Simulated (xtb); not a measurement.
xtb 6.7.1, GFN2-xTB: Ta(NtBu)(F)2(NH2) (CC(C)(C)[N]=[Ta]([NH2])([F])[F]), 20 atoms. The geometry is a generated start, not checked to be a minimum at this level.

```yaml
run_flags: --grad
method: GFN2-xTB
"--acc": 1 (default)
"--etemp (K)": 300 (default)
basis_functions: 53
valence_electrons: 56
```

```xyz
20

Ta     0.0265     1.4085     1.8754
N      0.0780     0.3195     0.4590
C     -0.0499    -0.7205    -0.4880
C      0.7596    -1.9375    -0.0046
C     -1.5399    -1.0930    -0.5988
C      0.4758    -0.2461    -1.8537
H      0.6112    -2.7843    -0.6698
H      1.8160    -1.6839     0.0271
H      0.4374    -2.2030     1.0004
H     -1.6815    -1.9171    -1.2918
H     -1.9095    -1.3764     0.3842
H     -2.1019    -0.2295    -0.9426
H      0.3441    -1.0238    -2.6006
H     -0.0666     0.6437    -2.1598
H      1.5305     0.0006    -1.7724
F      1.2941     0.8297     3.2019
F     -1.6919     1.4191     2.7128
N      0.4653     3.1625     1.0423
H      0.6716     3.4169     0.0823
H      0.5311     4.0146     1.5969
```

Charge 0 and multiplicity 1 are set for this test and not shown to be the ground state.

One run each on 1 thread. Values of broydamp tried: 0.02, 0.05, 0.1, 0.2, 0.4 (default), 0.6, 0.8, 1.

Question: How does the count of SCC iterations change with broydamp, and where is it least?

Answer: Fewest SCC iterations, within one of each other: 0.2 with 15, 0.4 (default) with 15, 0.6 with 16. The count rises to 24 at 0.02. All converge to one solution.

```
broydamp       SCC iterations            end
-------------  --------------  -------------
0.02                       24  same solution
0.05                       21  same solution
0.1                        18  same solution
0.2                        15  same solution
0.4 (default)              15  same solution
0.6                        16  same solution
0.8                        17  same solution
1                          17  same solution
```
